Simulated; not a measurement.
Substrate model: TiN(100), 3x3 primitive surface cells, 3 layers, lowest layer fixed; cell 8.9 x 8.9 Å; about 4 Å thick over the host's atoms, 18 atoms held. The numbers are results of PBE-D3(BJ) (plane waves to 420 eV, PAW), not measurements. Sampling: 3x3x1 k points. Some slab states were started with spin and the others were run without it. No Hubbard U. Slab thickness, cell and mesh are as stated and are not converged limits. All energies are electronic energies at 0 K, without vibrations. Each state was relaxed from one prepared geometry.

One O2 a cell is brought to TiN(100). Relaxed result near the molecule:

```
atom    x (Å)  y (Å)  z (Å)
------  -----  -----  -----
N(1)    1.444  1.479  5.246
Ti(18)  2.980  0.042  5.473
N(19)   4.516  1.479  5.246
Ti(24)  2.979  2.916  5.474
O(a0)   2.980  0.770  7.264
O(a1)   2.979  2.187  7.264
```

Task: What is the energy change on arrival against the free O2 and the slab before, and how much of it is dispersion?

Result: -2.71 eV (negative: bound); the D3 term gives -0.17 eV of it, the free O2 being spin-polarised. Bonds to the surface: Ti(18)-O(a0) 1.93 Å, Ti(24)-O(a1) 1.93 Å. A bond of the molecule or of the site has already stretched, broken or formed on arrival.
